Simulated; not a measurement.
# Na2S, response to strain

Take Na$_{2}$S in the anti-fluorite structure (space group Fm-3m, No. 225; a = 6.501 Å) as the base. Axes: x, y, z lie along the cube axes.

Strains are applied to the cell and any free atomic positions relax.

Computed with PBEsol, no spin-orbit coupling.

Candidates:
(a) uniaxial strain ε_zz = −1.50 %
(b) uniaxial strain ε_zz = +1.00 %
(c) uniaxial strain ε_zz = −0.50 %

For the base:

The band gap is 2.43 eV.

**Question.** Order them by band gap, lowest first.

**Answer.** (b) uniaxial strain ε_zz = +1.00 % (2.39 eV), (c) uniaxial strain ε_zz = −0.50 % (2.44 eV), (a) uniaxial strain ε_zz = −1.50 % (2.46 eV)

Gaps are read on the SCF mesh and a high-symmetry path. Whether these cells are dynamically stable was not tested.
